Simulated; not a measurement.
```xyz
48
Lattice="20.5000 0.0000 0.0000 0.0000 20.5000 0.0000 0.0000 0.0000 5.0720" Properties=species:S:1:pos:R:3 pbc="T T T"
Al     5.7478     9.5235     0.0910
N      5.5538     9.3591     1.8629
Al     5.7478    10.9765     2.6270
N      5.5538    11.1409     4.3989
Al     7.3698     6.7143     0.0910
N      7.1304     6.6284     1.8629
Al     7.0025     8.3751     2.4915
N      7.0614     8.4091     4.4223
Al     7.0025    12.1249    -0.0445
N      7.0614    12.0909     1.8863
Al     7.3698    13.7857     2.6270
N      7.1304    13.8716     4.3989
Al     8.6281     5.9878     2.6270
N      8.6734     5.7375     4.3989
Al     8.6952     9.3523    -0.0289
N      8.6635     9.3340     1.9075
Al     8.6952    11.1477     2.5071
N      8.6635    11.1660     4.4435
Al     8.6281    14.5122     0.0910
N      8.6734    14.7625     1.8629
Al    10.2500     6.5001    -0.0445
N     10.2500     6.5682     1.8863
Al    10.2500     8.4546     2.5071
N     10.2500     8.4181     4.4435
Al    10.2500    12.0454    -0.0289
N     10.2500    12.0819     1.9075
Al    10.2500    13.9999     2.4915
N     10.2500    13.9318     4.4223
Al    11.8719     5.9878     2.6270
N     11.8266     5.7375     4.3989
Al    11.8048     9.3523    -0.0289
N     11.8365     9.3340     1.9075
Al    11.8048    11.1477     2.5071
N     11.8365    11.1660     4.4435
Al    11.8719    14.5122     0.0910
N     11.8266    14.7625     1.8629
Al    13.1302     6.7143     0.0910
N     13.3696     6.6284     1.8629
Al    13.4975     8.3751     2.4915
N     13.4386     8.4091     4.4223
Al    13.4975    12.1249    -0.0445
N     13.4386    12.0909     1.8863
Al    13.1302    13.7857     2.6270
N     13.3696    13.8716     4.3989
Al    14.7522     9.5235     0.0910
N     14.9462     9.3591     1.8629
Al    14.7522    10.9765     2.6270
N     14.9462    11.1409     4.3989
```

Levels: PBE (plane waves to 420 eV, PAW); r2SCAN (plane waves to 500 eV, PAW); HSE06. Unmarked values and the geometry are of the first. Mesh 1×1×6. No spin polarisation, so a magnetic state wasn't tested. Isolated but for its images some 11 Å away. A model structure. It keeps the symmetry and period of its start, so it need not be a minimum against all distortions. HSE06 ran on a 1×1×4 mesh and at PBE's edge points. Buckling under compression is shut out by symmetry and the short period.

Problem. Say what this body is, and give its properties.

Solution. Bare wurtzite AlN nanowire along [0001], 48 atoms a period. An idealised model, cut from the bulk lattice.
- largest distance between nuclei across the axis: 9.56 Å
- energy over the bulk wurtzite AlN: +478 meV/atom
- PBE gap: 2.75 eV, direct at Γ
- electron mass along the axis (PBE): 0.36 mₑ
- hole mass along the axis (PBE): 7.3 mₑ
- valence and conduction edges under the vacuum level (PBE): 5.73 and 2.99 eV
- r2SCAN gap at this geometry: 3.28 eV
- HSE06 gap at this geometry: 3.95 eV
- axial stiffness dF/dε: 251 nN
